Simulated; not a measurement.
**Response to strain in hypothetical zinc blende PbTe**

Take PbTe in the zinc blende structure (space group F-43m, No. 216; a = 7.284 Å; a hypothetical phase, not in the database extracts checked) as the base. Axes: x, y, z lie along the cube axes.

Strains are applied to the cell and any free atomic positions relax; under biaxial strain the out-of-plane vector relaxes too; under stress the whole cell relaxes.

The values are results of r2SCAN, no spin-orbit coupling, not measurements.

Notes on the quantities. pressure: mean of the normal stresses, compression positive; energy relative to the base: free energy F.

| variant | gap character | pressure | energy relative to the base | electron mass | volume per atom |
|---|---|---|---|---|---|
| base | indirect, W → X | 0.00 GPa | 0 meV/atom | 2.0 mₑ along k, 0.34 mₑ across | 48.32 Å³ |
| biaxial strain +2.94 %, plane normal [001], relaxed out of plane | indirect, P → M | -0.08 GPa | +1.1 meV/atom | 1.3 mₑ along k, 0.38 mₑ across | 48.18 Å³ |
| biaxial strain +0.82 %, plane normal [110], relaxed out of plane | indirect, k = (1/4, -1/2, -1/4) in the run's primitive reciprocal basis → T | 0.18 GPa | -0.7 meV/atom | 1.9 mₑ along k, 0.34 mₑ across | 47.93 Å³ |
| isotropic strain −1.26 % | indirect, W → X | 1.11 GPa | +6.0 meV/atom | 1.8 mₑ along k, 0.33 mₑ across (at X) | 46.51 Å³ |
| uniaxial strain ε_xx = −1.35 % | indirect, P → M | 0.37 GPa | +0.8 meV/atom | 1.8 mₑ along k, 0.34 mₑ across | 47.66 Å³ |
| uniaxial strain ε_xx = +0.28 % | indirect, R → X | -0.07 GPa | 0.0 meV/atom | 2.0 mₑ along k, 0.34 mₑ across (at X) | 48.45 Å³ |
| uniaxial strain ε_xx = +5.22 % | indirect, k = (1/4, -1/2, -1/4) in the run's primitive reciprocal basis → X | -1.27 GPa | +11 meV/atom | 2.1 mₑ along k, 0.37 mₑ across (at X) | 50.84 Å³ |
| tensor shear ε_xz = −1.18 % | indirect, W → T | -0.01 GPa | -0.5 meV/atom | 2.0 mₑ along k, 0.34 mₑ across | 48.31 Å³ |
| uniaxial stress, 3 GPa tension along x | – | – | +57 meV/atom | – | 46.50 Å³ |
| uniaxial stress, 5 GPa compression along z | – | – | +91 meV/atom | – | 32.54 Å³ |

A biaxial case was relaxed in a doubled cell and then solved in the primitive one. A case with no gap was solved on a k-mesh chosen for an insulator, which is coarse for it. With Pb and Te present, leaving out spin-orbit coupling can change the band edges. Masses are band curvatures over ±0.01 Å⁻¹ around the edge. Along k means along the line from Γ to the band edge. Stability under load was not tested beyond the relaxation. The final runs are not spin-polarised. Under biaxial strain +0.82 %, plane normal [110], relaxed out of plane and tensor shear ε_xz = −1.18 % the cell ends below the base's energy or with stress of the wrong sign: the atoms slid into a distortion or the cell is elastically unstable, so the base is not a stable minimum at this level. Under uniaxial stress, 3 GPa tension along x and uniaxial stress, 5 GPa compression along z the cell changed shape so far that it is another structure. Labels are those of the standard path for the cell's own space group.
